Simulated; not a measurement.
Bare Ir wire along [100], 9 atoms a period

The numbers are results of PBE (plane waves to 420 eV, PAW), not measurements. Mesh 1×1×16. No spin polarisation, so a magnetic state wasn't tested. One-dimensional cell, images about 11 Å apart. An idealised model, cut from the bulk lattice. It keeps the symmetry and period of its start, so it need not be a minimum against all distortions. Values not marked SOC lack spin–orbit coupling. Buckling under compression is shut out by symmetry and the short period.

```
Item                                                            Value
-----------------------------------------------  --------------------
period along the axis (9 atoms)                               3.575 Å
largest distance between nuclei across the axis                5.28 Å
energy over the bulk Ir                                +1734 meV/atom
PBE gap                                          none (under 0.01 eV)
work function (PBE)                                           4.65 eV
axial stiffness dF/dε                                           74 nN
```

```xyz
9
Lattice="15.0000 0.0000 0.0000 0.0000 15.0000 0.0000 0.0000 0.0000 3.5750" Properties=species:S:1:pos:R:3 pbc="T T T"
Ir     5.6346     5.6346     0.0000
Ir     5.5494     7.5000     1.7875
Ir     5.6346     9.3654     0.0000
Ir     7.5000     5.5494     1.7875
Ir     7.5000     7.5000     0.0000
Ir     7.5000     9.4506     1.7875
Ir     9.3654     5.6346     0.0000
Ir     9.4506     7.5000     1.7875
Ir     9.3654     9.3654     0.0000
```
